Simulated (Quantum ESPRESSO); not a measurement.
## Convergence series on YCo4B (P-6m2, 6 atoms in the cell)

```
YCo4B
1.0
    4.90948     0.00000     0.00000
   -2.45474     4.25173     0.00000
    0.00000     0.00000     3.44638
Y Co B
1 4 1
Direct
  0.66667   0.33333   0.00000
  0.68459   0.84229   0.50000
  0.15771   0.31541   0.50000
  0.15771   0.84229   0.50000
  0.33333   0.66667   0.00000
  0.00000   0.00000   0.00000
```
Moments meant for the start (each program seeds them in its own way; μB, in the order of the atoms Y Co Co Co Co B): 0.0 3.0 3.0 3.0 3.0 0.0.

Method: PBEsol, PSlibrary ultrasoft (PBE) pseudopotentials (plane waves; Quantum ESPRESSO 7.5).

The starting cell comes from a database of computed structures (which also holds hypothetical and non-ambient phases and stackings), without a prior relaxation at this level. Its lattice was rescaled by a random factor within 2.5 % of one. The magnetic order is the one reached from the typed start; others were not searched systematically. Without a gap this mesh is coarse (it stands for a supercell whose shortest vector is 17 Å).

Held fixed: ecutwfc = 50 Ry; ecutrho = 350 Ry; occupations = smearing; smearing = methfessel-paxton; degauss = 0.019992 Ry; nspin = 2; input_dft = pbesol; K_POINTS = automatic 4 4 5 0 0 0; mixing_beta = 0.4.

ΔF is the free energy per atom less that of the last row (7.3e-14 Ry).

The series runs over conv_thr = 0.0073 Ry; 0.00073 Ry; 7.3e-05 Ry; 7.3e-06 Ry; 7.3e-07 Ry; 7.3e-08 Ry; 7.3e-10 Ry; 1e-11 Ry; 7.3e-12 Ry; 7.3e-14 Ry.

From which setting on does the largest force stay within 0.005 eV/Å of the last one?

From conv_thr = 7.3e-08 Ry on; the one before it is off by 0.0072 eV/Å. The value it settles on is 0.129 eV/Å at this level of theory and with the other settings as held.

From which setting on does the size of the net moment stay within 0.05 μB/atom of the last one?

From conv_thr = 0.00073 Ry on; the one before it is off by 0.092 μB/atom. The value it settles on is 0.6 μB/atom at this level of theory and with the other settings as held.

```csv
conv_thr,ΔF (meV/atom),pressure (GPa),largest force (eV/Å),size of the net moment (μB/atom),iterations
0.0073 Ry,6.4,15.08,0.129,0.68,7
0.00073 Ry,1.46,11.66,0.165,0.60,9
7.3e-05 Ry,0.11,-3.08,0.179,0.59,12
7.3e-06 Ry,0.02,-0.96,0.143,0.59,13
7.3e-07 Ry,0.00,-0.65,0.136,0.59,16
7.3e-08 Ry,0.00,-0.46,0.127,0.59,17
7.3e-10 Ry,0.00,-0.55,0.129,0.59,20
1e-11 Ry,0.00,-0.56,0.129,0.59,23
7.3e-12 Ry,0.00,-0.56,0.129,0.59,23
7.3e-14 Ry,0.00,-0.55,0.129,0.59,27
```
